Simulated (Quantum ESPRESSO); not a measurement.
## Worked example: self-consistent single point of Hf3N4 (I-43d, 14 atoms in the cell) in Quantum ESPRESSO

Computed with PBE, GBRV 1.5 ultrasoft (PBE) pseudopotentials (plane waves; Quantum ESPRESSO).

This input was run:

```fortran
&control
    calculation = 'scf'
    prefix = 'pwscf'
    outdir = './work'
    pseudo_dir = './'
    tprnfor = .true.
    tstress = .true.
/
&system
    ibrav = 0
    nat = 14
    ntyp = 2
    ecutwfc = 40
    ecutrho = 320
    occupations = 'smearing'
    smearing = 'gaussian'
    degauss = 0.00147
/
&electrons
    conv_thr = 1.0d-9
/
ATOMIC_SPECIES
Hf   178.4900  hf_pbe_v1.uspp.F.UPF
N     14.0070  n_pbe_v1.2.uspp.F.UPF
ATOMIC_POSITIONS crystal
Hf    0.875000000    0.250000000    0.125000000
Hf    0.750000000    0.375000000    0.625000000
Hf    0.625000000    0.750000000    0.375000000
Hf    0.250000000    0.125000000    0.875000000
Hf    0.125000000    0.875000000    0.250000000
Hf    0.375000000    0.625000000    0.750000000
N     0.500000000    0.000000000    0.633660000
N     0.000000000    0.133660000    0.500000000
N     0.866340000    0.866340000    0.866340000
N     0.133660000    0.500000000    0.000000000
N     0.000000000    0.633660000    0.500000000
N     0.500000000    0.000000000    0.133660000
N     0.633660000    0.500000000    0.000000000
N     0.366340000    0.366340000    0.366340000
K_POINTS automatic
5 5 5  0 0 0
CELL_PARAMETERS angstrom
  -3.416643000     3.416643000     3.416643000
   3.416643000    -3.416643000     3.416643000
   3.416643000     3.416643000    -3.416643000
```

Output (repeated stretches shortened):

```
     Message from routine setup:
     using ibrav=0 with symmetry is DISCOURAGED, use correct ibrav instead
     G-vector sticks info
     --------------------
     sticks:   dense  smooth     PW     G-vecs:    dense   smooth      PW
     Sum        2995    1501    415               104001    36753    5473

     bravais-lattice index     =            0
     lattice parameter (alat)  =      11.1830  a.u.
     unit-cell volume          =    1076.6025 (a.u.)^3
     number of atoms/cell      =           14
     number of atomic types    =            2
     number of electrons       =       112.00
     number of Kohn-Sham states=           67
     kinetic-energy cutoff     =      40.0000  Ry
     charge density cutoff     =     320.0000  Ry
     scf convergence threshold =      1.0E-09
     mixing beta               =       0.7000
     number of iterations used =            8  plain     mixing
     Exchange-correlation= SLA  PW   PBE  PBE
                           (   1   4   3   4   0   0   0)

     crystal axes: (cart. coord. in units of alat)
               a(1) = (  -0.577350   0.577350   0.577350 )
               a(2) = (   0.577350  -0.577350   0.577350 )
               a(3) = (   0.577350   0.577350  -0.577350 )

     reciprocal axes: (cart. coord. in units 2 pi/alat)
               b(1) = (  0.000000  0.866025  0.866025 )
               b(2) = (  0.866025  0.000000  0.866025 )
               b(3) = (  0.866025  0.866025  0.000000 )

     ./hf_pbe_v1.uspp.F.UPF
     Pseudo is Ultrasoft + core correction, Zval = 12.0
     Using radial grid of  921 points,  8 beta functions with:
     Q(r) pseudized with  6 coefficients,  rinner =    1.200   1.200   1.200
                                                       1.200   1.200   1.200
                                                       1.200

     ./n_pbe_v1.2.uspp.F.UPF
     Pseudo is Ultrasoft + core correction, Zval =  5.0
   [... lines left out ...]
        14        N      tau(  14) = (   0.2115065   0.2115065   0.2115065  )

     number of k points=    10  Gaussian smearing, width (Ry)=  0.0015
                       cart. coord. in units 2pi/alat
        k(    1) = (   0.0000000   0.0000000   0.0000000), wk =   0.0160000
        k(    2) = (   0.1732051   0.1732051   0.0000000), wk =   0.1920000
        k(    3) = (   0.3464102   0.3464102   0.0000000), wk =   0.1920000
        k(    4) = (   0.3464102   0.1732051   0.1732051), wk =   0.3840000
        k(    5) = (   0.5196152   0.3464102   0.1732051), wk =   0.3840000
        k(    6) = (   0.3464102   0.3464102   0.3464102), wk =   0.1280000
        k(    7) = (   0.0000000   0.0000000   0.3464102), wk =   0.0960000
        k(    8) = (   0.0000000  -0.1732051   0.5196152), wk =   0.3840000
        k(    9) = (  -0.6928203  -0.1732051  -0.1732051), wk =   0.1280000
        k(   10) = (   0.0000000   0.0000000   0.6928203), wk =   0.0960000

     Dense  grid:   104001 G-vectors     FFT dimensions: (  64,  64,  64)

     Smooth grid:    36753 G-vectors     FFT dimensions: (  48,  48,  48)

     Initial potential from superposition of free atoms

     starting charge      99.9999, renormalised to     112.0000

     negative rho (up, down):  7.009E-01 0.000E+00
     Self-consistent Calculation

     iteration #  1     ecut=    40.00 Ry     beta= 0.70
     Davidson diagonalization with overlap
     ethr =  1.00E-02,  avg # of iterations =  2.0

     negative rho (up, down):  6.348E-01 0.000E+00

     total energy              =   -1112.03942519 Ry
     estimated scf accuracy    <      11.38927800 Ry

     iteration #  2     ecut=    40.00 Ry     beta= 0.70
     Davidson diagonalization with overlap
     ethr =  1.00E-02,  avg # of iterations =  4.2

     negative rho (up, down):  6.390E-01 0.000E+00

     total energy              =   -1113.17794469 Ry
     estimated scf accuracy    <      15.50989336 Ry

     iteration #  3     ecut=    40.00 Ry     beta= 0.70
     Davidson diagonalization with overlap
     ethr =  1.00E-02,  avg # of iterations =  2.3

     negative rho (up, down):  6.539E-01 0.000E+00

     total energy              =   -1116.45303572 Ry
     estimated scf accuracy    <       0.09827150 Ry

   [... 7 blocks of this kind left out ...]

     iteration # 11     ecut=    40.00 Ry     beta= 0.70
     Davidson diagonalization with overlap
     ethr =  5.09E-10,  avg # of iterations =  4.2

     negative rho (up, down):  6.651E-01 0.000E+00

     total energy              =   -1116.50552544 Ry
     estimated scf accuracy    <          1.6E-09 Ry

     iteration # 12     ecut=    40.00 Ry     beta= 0.70
     Davidson diagonalization with overlap
     ethr =  1.47E-12,  avg # of iterations =  4.4

     negative rho (up, down):  6.651E-01 0.000E+00
     End of self-consistent calculation

          k = 0.0000 0.0000 0.0000 (  4585 PWs)   bands (ev):

   -46.2361 -46.1949 -46.1949 -46.1949 -46.1792 -46.1792 -15.2025 -15.2025
   -15.2025 -15.1323 -15.1208 -15.1208 -15.1208 -14.8275 -14.8275 -14.8127
   -14.8127 -14.8127 -14.6535 -14.6535 -14.6535 -14.6222 -14.6222 -14.6222
    -0.0447   1.4932   2.6521   2.6521   2.6521   2.7761   2.7761   2.7761
     9.5365   9.5365   9.5365   9.6158   9.6158  10.9510  10.9510  11.0110
    12.3731  12.3731  12.3731  12.9023  12.9023  12.9023  13.1188  13.9928
    13.9928  13.9928  14.2585  14.2585  14.2585  15.5540  15.5540  15.5540
    16.6467  16.6467  17.2928  17.2928  17.2928  19.2008  19.2008  19.2008
    20.3916  20.3916  20.7074

          k = 0.1732 0.1732 0.0000 (  4608 PWs)   bands (ev):

   -46.2317 -46.1974 -46.1953 -46.1952 -46.1803 -46.1793 -15.2198 -15.2125
   -15.1779 -15.1676 -15.0797 -15.0650 -15.0396 -14.9200 -14.8740 -14.8106
   -14.7582 -14.7362 -14.7161 -14.6842 -14.6771 -14.6438 -14.6268 -14.6229
     0.2061   1.5789   2.4333   2.5509   2.6089   2.6789   2.7023   2.7079
     9.2555   9.5210   9.9085  10.1332  10.2897  11.0188  11.0752  11.1256
    12.1793  12.1872  12.3722  12.8600  12.8819  12.9163  12.9602  13.7397
    13.7610  13.8440  13.8610  13.9079  14.2755  14.8005  15.1829  15.4099
    17.1008  17.1935  17.6222  17.7073  17.8249  18.8435  19.0533  19.1243
    20.2048  20.2791  20.3500

   [... 8 blocks of this kind left out ...]

     the Fermi energy is    15.6462 ev

!    total energy              =   -1116.50552544 Ry
     estimated scf accuracy    <          4.7E-10 Ry
     smearing contrib. (-TS)   =      -0.00000000 Ry
     internal energy E=F+TS    =   -1116.50552544 Ry

     The total energy is F=E-TS. E is the sum of the following terms:
     one-electron contribution =     -38.57735142 Ry
     hartree contribution      =      85.70224854 Ry
     xc contribution           =    -497.82192534 Ry
     ewald contribution        =    -665.80849722 Ry

     convergence has been achieved in  12 iterations

     negative rho (up, down):  6.651E-01 0.000E+00

   [... lines left out ...]
     atom    3 type  1   force =    -0.00000000   -0.00000000   -0.00000000
     atom    4 type  1   force =    -0.00000000   -0.00000000   -0.00000000
     atom    5 type  1   force =    -0.00000000    0.00000000   -0.00000000
     atom    6 type  1   force =     0.00000000   -0.00000000   -0.00000000
     atom    7 type  2   force =    -0.00650985   -0.00650985    0.00650985
     atom    8 type  2   force =    -0.00650985    0.00650985   -0.00650985
     atom    9 type  2   force =     0.00650985    0.00650985    0.00650985
     atom   10 type  2   force =     0.00650985   -0.00650985   -0.00650985
     atom   11 type  2   force =    -0.00650985    0.00650985   -0.00650985
     atom   12 type  2   force =    -0.00650985   -0.00650985    0.00650985
     atom   13 type  2   force =     0.00650985   -0.00650985   -0.00650985
     atom   14 type  2   force =     0.00650985    0.00650985    0.00650985

     Total force =     0.031892     Total SCF correction =     0.000006

     negative rho (up, down):  6.651E-01 0.000E+00
          total   stress  (Ry/bohr**3)                   (kbar)     P=     -127.10
  -0.00086401  -0.00000000  -0.00000000         -127.10       -0.00       -0.00
   0.00000000  -0.00086401   0.00000000            0.00     -127.10        0.00
  -0.00000000   0.00000000  -0.00086401           -0.00        0.00     -127.10

   JOB DONE.
```

The run converged in 12 iterations.

The starting cell comes from a database of computed structures (which also holds hypothetical and non-ambient phases and stackings), without a prior relaxation at this level. Its lattice was rescaled by a random factor within 2.5 % of one. With a pressure of about -13 GPa the cell is away from its equilibrium volume at this level.

Cost on one core of a shared machine: roughly 3 min.
